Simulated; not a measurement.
System: wurtzite ZnTe (metastable phase). Method: rVV10 (plane waves, PAW).

Settings: plane-wave cutoff 520 eV, 12×12×6 k mesh (along the axes of the cell as run), Fermi–Dirac smearing 0.01 eV, scalar-relativistic PAW data made under PBE.

Shape and atoms are relaxed at each volume.

The direct gap at Γ against volume; x = 100 ln(V/29.707 Å³). One gap is withheld.

```
V (Å³/atom)      x  gap (eV)
-----------  -----  --------
28.519       -4.08     1.030
29.113       -2.02     0.932
29.707        0.00     0.839
30.301        1.98     0.749
30.895        3.92         ?
```

**Question.** Fit a straight line to the rows shown, give the volume deformation potential and predict the withheld gap.

**Answer.** Means of the 4 rows: x̄ = -1.030, ȳ = 0.8875 eV. Σ(x − x̄)(y − ȳ) = -0.9455 and Σ(x − x̄)² = 20.404, so the slope is -0.0463 eV per unit of x, and dE_g/d ln V = -4.6 eV. At x = 3.92: 0.8875 + (-0.0463) × (3.92 − (-1.030)) = 0.658 eV. The run gives 0.664 eV, 0.006 eV above the line, as the curve bends the same way over all rows.

Spin–orbit coupling is not included; with these elements it can move the gap by several tenths of an eV or more.

The program is a code for electronic structure.
